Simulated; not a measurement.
```
CELL_PARAMETERS angstrom
      4.16635     5.10474     5.17380
     -4.16724     5.10563    -5.17396
     -5.94006     5.10561     5.19816
ATOMIC_POSITIONS crystal
  Hf 0.37076 0.37431 0.70992
  Ta 0.35613 0.86932 0.21886
  Hf 0.87631 0.37108 0.20977
  Ta 0.88392 0.87488 0.71631
  Ta 0.62945 0.62336 0.29374
  Ta 0.61721 0.12760 0.79068
  Ta 0.12959 0.63081 0.78690
  Ta 0.13373 0.14029 0.28267
  Ta 0.82449 0.57712 0.54629
  Ta 0.84342 0.09017 0.03680
  Hf 0.33703 0.58613 0.03238
  Ta 0.33334 0.08989 0.53751
  Hf 0.16082 0.40832 0.46517
  Ta 0.16805 0.90958 0.96264
  Ta 0.67491 0.42415 0.95753
  Ta 0.66471 0.92121 0.46849
  N  0.60025 0.38123 0.77011
  O  0.59136 0.88556 0.26034
  N  0.10256 0.37609 0.26342
  N  0.09620 0.88598 0.76890
  O  0.41224 0.62966 0.23638
  N  0.40544 0.10911 0.73379
  N  0.91127 0.62445 0.72785
  N  0.89795 0.09946 0.24007
  N  0.40840 0.36096 0.47179
  N  0.39902 0.87055 0.99198
  N  0.89620 0.35730 0.97361
  O  0.89725 0.85888 0.49123
  N  0.61398 0.65264 0.50660
  O  0.59750 0.13782 0.02029
  N  0.10177 0.64531 0.01013
  N  0.09729 0.12447 0.51727
  O  0.19235 0.49295 0.64313
  O  0.18929 0.98730 0.14679
  O  0.69092 0.49139 0.14132
  O  0.69329 0.98700 0.64366
  O  0.80219 0.50950 0.36339
  O  0.80056 0.00932 0.86333
  O  0.30525 0.51702 0.85196
  O  0.31128 0.01749 0.34937
  O  0.87645 0.82973 0.11348
  O  0.87144 0.33144 0.60739
  O  0.38041 0.83711 0.60071
  O  0.38855 0.33208 0.10152
  O  0.10839 0.15358 0.89996
  O  0.11591 0.66760 0.38926
  O  0.61104 0.15270 0.39439
  O  0.63012 0.66608 0.89093
```

The mixing enthalpy is taken against the end members in the baddeleyite type (which need not be the stable form of every end member), relaxed in the same cell and mesh.

Level of theory: PBE (plane waves to 420 eV, PAW). No spin–orbit coupling; the runs are not spin-polarised; PBE gaps are too small against experiment. Its k-point mesh 3×3×3, Fermi–Dirac width 0.01 eV.

Task: Give the composition and order of this alloy cell, and its volume, bond lengths, mixing enthalpy and gap.

Result: A 48-atom cell of (Hf,Ta)O(O,N) started in the baddeleyite structure, site fractions Hf 0.250, Ta 0.750, O 0.250, N 0.750, short-range order -0.05 among the nearest mixed sites of the first mixed sublattice (0 is random, a negative value favours unlike neighbours), space group P1 at the end.
- volume per atom = 11.14 Å³
- O–Ta bonds (within 1.22 times the sum of covalent radii) = 2.109 Å on average, from 1.941 to 2.328 (50)
- N–Ta bonds (within 1.22 times the sum of covalent radii) = 2.098 Å on average, from 1.997 to 2.224 (34)
- Hf–N bonds (within 1.22 times the sum of covalent radii) = 2.205 Å on average, from 2.123 to 2.302 (14)
- Hf–O bonds (within 1.22 times the sum of covalent radii) = 2.156 Å on average, from 2.031 to 2.320 (14)
- mixing enthalpy per site of the first mixed sublattice = 157 meV
- departure of the mean lattice parameter from Vegard's line = under 0.15 %, inside the noise of the relaxations
- PBE gap over the mesh and listed points off it = 2.20 eV
